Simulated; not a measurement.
## TiC: element substitutions

Base system: TiC in the rock salt structure (space group Fm-3m, No. 225; a = 4.333 Å).

Each row replaces one element on all its sites; cell and atoms are relaxed.

Method: PBE/PAW, no SOC.

Candidates:
(a) C → Os
(b) C → Sn
(c) C → Mo

Before the change:

| Property | Value |
|---|---|
| Lattice parameter a | 4.333 Å |

Order them by lattice parameter a, highest first.

(b) C → Sn (5.601 Å), (c) C → Mo (5.191 Å), (a) C → Os (5.124 Å)

No phonon test of stability was made. As relaxed here, TiOs, TiSn and TiMo are hypothetical phases, not in the database extracts checked. The final runs are not spin-polarised.
